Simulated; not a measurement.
## Response to strain in CsPbBr3

The parent structure is CsPbBr$_{3}$ in the cubic perovskite structure (space group Pm-3m, No. 221; a = 5.770 Å). Axes: x, y, z lie along the cube axes.

Strains are applied to the cell and any free atomic positions relax; under biaxial strain the out-of-plane vector relaxes too.

Calculations: DFT with LDA, PAW potentials and a 420 eV plane-wave cutoff, no spin-orbit coupling.

Notes on the quantities. pressure: mean of the normal stresses, compression positive.

| change | out-of-plane strain | electron mass | pressure |
|---|---|---|---|
| base | – | – | 0.00 GPa |
| biaxial strain +0.50 %, plane normal [111], relaxed out of plane | -0.75 % | 0.11 mₑ out of plane, 0.23 mₑ in plane (at R) | … |
| biaxial strain +1.00 %, plane normal [111], relaxed out of plane | -1.51 % | 0.11 mₑ out of plane, 0.23 mₑ in plane (at R) | -0.12 GPa |
| biaxial strain +1.50 %, plane normal [111], relaxed out of plane | -2.26 % | 0.11 mₑ out of plane, 0.23 mₑ in plane (at R) | -0.18 GPa |
| biaxial strain +2.00 %, plane normal [111], relaxed out of plane | … | 0.12 mₑ out of plane, 0.23 mₑ in plane (at R) | -0.25 GPa |
| biaxial strain +2.50 %, plane normal [111], relaxed out of plane | -3.66 % | 0.12 mₑ out of plane, 0.23 mₑ in plane (at R) | … |

**Question.** What belongs in the blanks?

**Answer.** 
- biaxial strain +0.50 %, plane normal [111], relaxed out of plane, pressure: -0.06 GPa
- biaxial strain +2.00 %, plane normal [111], relaxed out of plane, out-of-plane strain: -2.95 %
- biaxial strain +2.50 %, plane normal [111], relaxed out of plane, pressure: -0.32 GPa

Spin-orbit coupling, missing from the scalar runs, can matter with Pb. The levels and masses belong to the bands next to the band gap. Masses are band curvatures over ±0.01 Å⁻¹ around the edge. Whether these cells are dynamically stable was not tested. Many cubic perovskites are stable only at high temperature; tilts and polar distortions were not tested. This is not the structure that CsPbBr3 has at room temperature and ambient pressure.
